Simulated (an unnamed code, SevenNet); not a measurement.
For TaN (P-6m2, No. 187; start mp-1459; the tungsten carbide-type θ phase, not the ε phase), the machine-learned potential SevenNet-l3i5 (trained on PBE and PBE+U data) gives:

- lattice parameter a: 2.954 Å
- c axis length: 2.901 Å

Problem. What does r²SCAN (PAW; the unnamed code) give for the same quantities?

Solution. 
- lattice constant a: 2.936 Å (drops by 0.6 %)
- lattice parameter c: 2.885 Å (drops by 0.6 %)

Changes are worked out from the printed values.

Unless a cell is named, each level is at its own relaxed cell (SevenNet-l3i5 10.96, r²SCAN 10.77 Å³/atom).

Levels without +SOC leave out spin–orbit coupling, which shifts energies and cells of such heavy elements.

Caveats: the relaxation could not lower the start's symmetry, so the cell can be a saddle point above a distorted one (SevenNet-l3i5, r²SCAN). The unnamed code's density-functional and Hartree–Fock values are scalar-relativistic unless marked +SOC, with PAW data made under PBE.

A start named mp-… is a Materials Project structure.
